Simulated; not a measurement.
# Cl on the unreconstructed (0001) surface of Nb2AlC (top plane Al), one in a 1x1 cell, started at the site 'hollow Al-Al-Al over C at depth 3.5 Å'

These are PBE (plane waves to 420 eV, PAW) values and carry that method's errors.

Slab: 10 atoms, 13.9 Å thick at the start under the adsorbate; k 10x10x1, smearing 0.1 eV, dipole-corrected; 4 atoms held, the rest relaxed; start symmetry kept, larger cells not searched; no spin, no spin-orbit, no U, no dispersion correction.

```yaml
adsorption energy against ½ Cl2(g): -2.26 eV
work_function_of_the_top_face: 4.78 eV
change_of_the_work_function: 0.65 eV
shift_of_the_top_vacuum_level_against_the_same_slab_when_clean: 0.64 eV
energy_released_by_relaxation: 0.39 eV
height_of_the_binding_atom_over_the_top_host_atoms: 1.691 Å
nearest_host_atoms_of_the_binding_atom: Al at 2.47 Å, Nb at 4.31 Å, C at 5.14 Å
host_atoms_bonded_to_the_adsorbate_at_the_end: Al
largest_move_of_a_host_atom: 0.03 Å
cost: around 90 core-seconds (rough)
```

More negative is more strongly bound.
